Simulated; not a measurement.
## KNbO3 under a change: isotropic strain +1.50 %

Start from KNbO3 in the cubic perovskite structure (space group Pm-3m, No. 221; a = 3.996 Å).

Modification: the cell is scaled by 1.0150 in all directions, atoms relaxed at fixed cell.

Calculations: r2SCAN, spin-orbit coupling left out, earlier PAW set. Γ-centred 8×8×8 mesh, Fermi–Dirac width 0.05 eV.

| quantity | base | changed | shift |
|---|---|---|---|
| volume per atom | 12.76 Å³ | 13.35 Å³ | +0.583 Å³ |
| space group | Pm-3m (No. 221) | Pm-3m (No. 221) | – |
| shortest interatomic distance | 3.776 bohr | 3.833 bohr | +0.057 bohr |
| energy relative to the base (free energy F) | 0 meV/atom | +15 meV/atom | +15 meV/atom |
| pressure | 0.01 GPa | -7.89 GPa | -7.892 GPa |
| band gap | 1.95 eV | 1.84 eV | -0.11 eV |
| gap character | indirect, R → Γ | indirect, R → Γ | – |
| mean gap deformation potential ΔEg/Δln V | – | -2.4 eV | – |
| width of the top valence band | 1.10 eV | 1.09 eV | -0.01 eV |

Final structure:

```
KNbO3
1.0
    4.05624     0.00000     0.00000
    0.00000     4.05624     0.00000
    0.00000     0.00000     4.05624
K Nb O
1 1 3
Cartesian
  0.00000   0.00000   0.00000
  2.02812   2.02812   2.02812
  0.00000   2.02812   2.02812
  2.02812   2.02812   0.00000
  2.02812   0.00000   2.02812
```

Cost of the whole job for the changed cell (relaxation, final SCF and bands): very roughly 70 core-seconds.

No phonon test of stability was made. Many cubic perovskites are stable only at high temperature; tilts and polar distortions were not tested. This is not the structure that KNbO3 has at room temperature and ambient pressure.
